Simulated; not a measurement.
Work function of thin Cd slabs, cut along faces of the hcp crystal, in PBE and in r2SCAN, in the program (plane waves, PAW). Symmetric slabs relaxed with PBE from ideal cuts in 1x1 cells (the lowest computed cut and spin start of each face; real faces may reconstruct in larger cells). At least the (10-10), (10-11), (10-12) and (10-13) slabs rearranged right through their thickness and are no longer hcp inside, so their values compare the two functionals on the same thin films and aren't work functions of those faces of bulk Cd; r2SCAN values are single points on them, with the bulk at the same level. No spin-orbit coupling, no U.

```json
[
 {"face": "(0001)", "PBE (eV)": "3.73", "r2SCAN (eV)": "3.75"},
 {"face": "(10-10)", "PBE (eV)": "3.94", "r2SCAN (eV)": "3.99"},
 {"face": "(10-11)", "PBE (eV)": "3.89", "r2SCAN (eV)": "3.94"},
 {"face": "(10-12)", "PBE (eV)": "3.85", "r2SCAN (eV)": "3.87"},
 {"face": "(10-13)", "PBE (eV)": "3.90", "r2SCAN (eV)": "3.95"},
 {"face": "(11-20)", "PBE (eV)": "4.01", "r2SCAN (eV)": "4.07"},
 {"face": "(11-21)", "PBE (eV)": "3.94", "r2SCAN (eV)": "3.98"},
 {"face": "(11-22)", "PBE (eV)": "3.98", "r2SCAN (eV)": "?"},
 {"face": "(11-23)", "PBE (eV)": "3.93", "r2SCAN (eV)": "3.98"}
]
```

Q: Fit a straight line y = a·x + b by least squares to the 8 complete rows (x: PBE (eV); y: r2SCAN (eV)).

A: the means are x̄ = 3.8988 and ȳ = 3.9413; Σ(x − x̄)² = 0.047687 and Σ(x − x̄)(y − ȳ) = 0.054913, so a = 1.152 and b = ȳ − a·x̄ = -0.548. The largest residual is 0.015.

Q: What does the line predict for the withheld row, (11-22), and what did the calculation give?

A: the line gives 4.03; the calculation gave 4.02, a miss of -0.01, of the size of the fitted rows' scatter and rounding.

The program is a first-principles code.
